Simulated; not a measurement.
System: SiS2 (I-42d, No. 122, 6 atoms in the cell; start COD 1528804; the formula has other measured phases). Method: G0W0@PBEsol (unnamed code hard PAW, contour deformation, complete-basis limit).

Run with largest k mesh 6×6×6 (not extrapolated in the mesh).

Cell (measured lattice):

```cif
data_S8Si4
_chemical_formula_sum 'S8 Si4'
_space_group_name_H-M_alt 'I-42d'
_space_group_IT_number 122
_space_group_name_Hall 'I -4 2bw'
_cell_length_a 5.42000
_cell_length_b 5.42000
_cell_length_c 8.71800
_cell_angle_alpha 90.000
_cell_angle_beta 90.000
_cell_angle_gamma 90.000
loop_
_atom_site_label
_atom_site_type_symbol
_atom_site_symmetry_multiplicity
_atom_site_Wyckoff_symbol
_atom_site_fract_x
_atom_site_fract_y
_atom_site_fract_z
_atom_site_occupancy
S1 S 8 d 0.22720 0.25000 0.12500 1
Si1 Si 4 a 0.00000 0.00000 0.00000 1
```
(The calculation used a cell of 6 atoms; values per cell refer to that cell.)

What does this level give for the band gap?


- band gap = 4.28 eV (indirect)

Note: cell and atoms aren't relaxed at this level; the gap holds a correction of +0.29 eV to the complete basis, taken at k points off the band edges.

Computed values are for the static lattice.

Cost on a shared machine: about 2.1 core-hours (a rough figure).
